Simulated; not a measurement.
**How far to go with the plane-wave cutoff: MnTlCl3 (P4mm, 5 atoms in the cell)**

```
MnTlCl3
1.0
    5.04392     0.00000     0.00000
    0.00000     5.04392     0.00000
    0.00000     0.00000     5.04392
Mn Tl Cl
1 1 3
Direct
  0.50000   0.50000   0.50991
  0.00000   0.00000   0.00000
  0.00000   0.50000   0.50000
  0.50000   0.00000   0.50000
  0.50000   0.50000   0.00000
```
Moments meant for the start (each program seeds them in its own way; μB, in the order of the atoms Mn Tl Cl Cl Cl): 4.0 0.0 0.0 0.0 0.0.

Level of theory: PBEsol, default PAW files made with PBE (plane waves).

Base settings: basis.ecutwfc = 420 eV; kpoints.mp_grid.grid = 3 3 3; hamiltonian.xc = pbesol; hamiltonian.pseudopotentials = {kind: paw} (the program's default PAW files); magnetization.spin_polarized = true; scf.occupations.method = fermi_dirac; scf.occupations.width = 0.01 eV.

The second cell is the first with its lattice scaled by 0.98.

The mesh stays at the base's, so the ladder's end is converged at best in this setting alone.

The first pressure column holds the program's estimate of the finite-basis (Pulay) stress, which hides part of the cutoff error; the other is without it.

Only quantities that move along the ladder and can be compared are tabulated.

The count of work is k-points × plane waves × bands × iterations; it is no time. 

The starting cell comes from a database of computed structures (which also holds hypothetical and non-ambient phases and stackings), without a prior relaxation at this level. Its lattice was rescaled by up to half a per cent. One atom was moved a little off its site on purpose. With one magnetic atom in the cell only a parallel order is possible.

Steps (basis.ecutwfc): 145 eV; 170 eV; 190 eV; 210 eV; 230 eV; 250 eV; 295 eV; 335 eV; 380 eV; 420 eV; 460 eV; 505 eV; 565 eV; 630 eV; 735 eV; 840 eV; 1010 eV.

### Question
What is the coarsest basis.ecutwfc that holds the pressure within 0.1 GPa of the last step, with all finer ones?

### Answer
295 eV, at 0.15 of the last step's count of work; the step before is off by 0.44 GPa.

### Question
What is the coarsest basis.ecutwfc that holds the pressure without the Pulay estimate within 0.1 GPa of the last step, with all finer ones?

### Answer
380 eV, at 0.23 of the last step's count of work; the step before is off by 0.49 GPa.

### Question
What is the coarsest basis.ecutwfc that holds the free energy within 1 meV/atom of the last step, with all finer ones?

### Answer
460 eV, at 0.31 of the last step's count of work; the step before is off by 1.2 meV/atom.

| basis.ecutwfc | free energy less the last step's (meV/atom) | energy of the compressed cell less the first (meV/atom) | pressure (GPa) | pressure without the Pulay estimate (GPa) | largest difference of a force vector from the last step's (eV/Å) | count of work / last |
|---|---|---|---|---|---|---|
| 145 eV | 19316.68 | -773.70 | -2.74 | -398.74 | 0.138 | 0.068 |
| 170 eV | 8194.71 | -92.92 | -4.86 | -200.51 | 0.107 | 0.066 |
| 190 eV | 4184.62 | -125.03 | -1.76 | -116.59 | 0.095 | 0.081 |
| 210 eV | 2033.85 | -92.28 | -1.08 | -65.79 | 0.004 | 0.11 |
| 230 eV | 908.72 | 52.28 | -1.64 | -35.23 | 0.027 | 0.11 |
| 250 eV | 422.45 | -4.77 | -1.59 | -19.87 | 0.025 | 0.13 |
| 295 eV | 56.10 | -9.70 | -2.02 | -5.36 | 0.007 | 0.15 |
| 335 eV | 7.17 | -9.13 | -2.02 | -2.51 | 0.001 | 0.19 |
| 380 eV | 1.71 | -9.38 | -2.02 | -2.06 | 0.000 | 0.23 |
| 420 eV | 1.18 | -9.37 | -2.02 | -2.04 | 0.000 | 0.27 |
| 460 eV | 0.80 | -9.36 | -2.02 | -2.04 | 0.000 | 0.31 |
| 505 eV | 0.55 | -9.39 | -2.03 | -2.03 | 0.000 | 0.35 |
| 565 eV | 0.36 | -9.39 | -2.03 | -2.03 | 0.000 | 0.42 |
| 630 eV | 0.20 | -9.38 | -2.02 | -2.03 | 0.000 | 0.50 |
| 735 eV | 0.08 | -9.38 | -2.02 | -2.03 | 0.000 | 0.62 |
| 840 eV | 0.04 | -9.38 | -2.02 | -2.03 | 0.000 | 0.76 |
| 1010 eV | 0.00 | -9.38 | -2.02 | -2.03 | 0.000 | 1.0 |

The energy difference between the two cells stays within 1 meV/atom of the last step's from 295 eV on, the total only from 460 eV on: much of the error is common to both cells and cancels.

At the lowest cutoff the pressure without the Pulay estimate lies 397 GPa under the last step's, the usual sign of Pulay stress in an incomplete plane-wave basis.

Keys are those of the program.
